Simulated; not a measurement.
**(Zr,Ti)O2: Ti$_{7}$ZrO$_{16}$**

A 24-atom cell of (Zr,Ti)O2 started in the polar orthorhombic (Pca2_1) structure, site fractions Zr 0.125, Ti 0.875, short-range order -0.14 among the nearest mixed sites of the first mixed sublattice (0 is random, a negative value favours unlike neighbours), space group P1 at the end.

Values marked by level come from PBE (plane waves to 420 eV, PAW); HSE06 (plane waves to 420 eV, PAW). Geometries and values that name no level are of the first. Scalar-relativistic, without spin–orbit coupling; the runs are not spin-polarised; PBE gaps are too small against experiment. Its k-point mesh 4×2×4, Fermi–Dirac width 0.01 eV. HSE06 ran on meshes of its own (3×2×3); its edges and gaps are taken over the mesh and over extra points off it, mostly where PBE has its edges.

* **volume per atom**: 10.75 Å³
* **O–Ti bonds (within 1.22 times the sum of covalent radii)**: 1.994 Å on average, from 1.864 to 2.189 (42)
* **O–Zr bonds (within 1.22 times the sum of covalent radii)**: 2.109 Å on average, from 2.024 to 2.220 (6)
* **check of the structure type**: not passed: over a tenth of the atoms count other neighbours than the ideal type within 1.2 times their shortest bond (scaled by covalent radii), so no mixing enthalpy is given
* **PBE gap over the mesh and listed points off it**: 2.72 eV
* **HSE06 gap (3×2×3 mesh)**: 4.27 eV

```
CELL_PARAMETERS angstrom
      5.60241    -0.00234     0.00202
     -0.00725     9.27606     0.04856
     -0.00026     0.02682     4.96415
ATOMIC_POSITIONS crystal
  Ti 0.57237 0.37963 0.29981
  Ti 0.57238 0.87091 0.28909
  Ti 0.92711 0.37953 0.80324
  Ti 0.92703 0.87007 0.78692
  Zr 0.43437 0.12493 0.79413
  Ti 0.42896 0.62487 0.79442
  Ti 0.05461 0.12524 0.29513
  Ti 0.07850 0.62519 0.29502
  O  0.87756 0.49185 0.13016
  O  0.86148 0.99157 0.11240
  O  0.63268 0.49121 0.62982
  O  0.64145 0.97732 0.60896
  O  0.12418 0.01022 0.62074
  O  0.13208 0.51089 0.62830
  O  0.35987 0.00433 0.14104
  O  0.37336 0.51353 0.12612
  O  0.35935 0.24558 0.44771
  O  0.37339 0.73638 0.46299
  O  0.12422 0.23982 0.96862
  O  0.13214 0.73914 0.96110
  O  0.64137 0.27266 0.98026
  O  0.63286 0.75881 0.95935
  O  0.86105 0.25828 0.47720
  O  0.87763 0.75804 0.45948
```
